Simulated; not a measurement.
## A computed series for CoTe2: pressure series

The reference is CoTe2 (space group Pnnm, No. 58; a = 5.2586 Å, b = 6.1918 Å, c = 3.8619 Å; non-magnetic).

Cell and atoms are relaxed at each pressure.

Computed with PBEsol, no SOC.

Two rows of this table had their results exchanged by mistake.

| pressure | volume per atom (Å³) | shortest distance (Å) | band gap |
|---|---|---|---|
| pressure 0.3 GPa | 20.38 | 2.511 | zero |
| pressure 0.7 GPa | 20.82 | 2.531 | zero |
| pressure 1.5 GPa | 20.66 | 2.523 | zero |
| pressure 3 GPa | 20.90 | 2.534 | zero |
| pressure 5 GPa | 20.05 | 2.496 | zero |
| pressure 7.5 GPa | 19.66 | 2.479 | zero |
| pressure 10 GPa | 19.32 | 2.463 | zero |

**Question.** Which two?

**Answer.** The rows for pressure 0.3 GPa and pressure 3 GPa: the volume has to fall steadily with pressure, so 20.90 Å³ belongs to pressure 0.3 GPa and 20.38 Å³ to pressure 3 GPa.

Load acts through the strain it causes; cell and atoms are relaxed under it. Stability against distortions was not tested. No other phases were tried under pressure. Seeded moments were not kept for the base. The final runs are not spin-polarised.
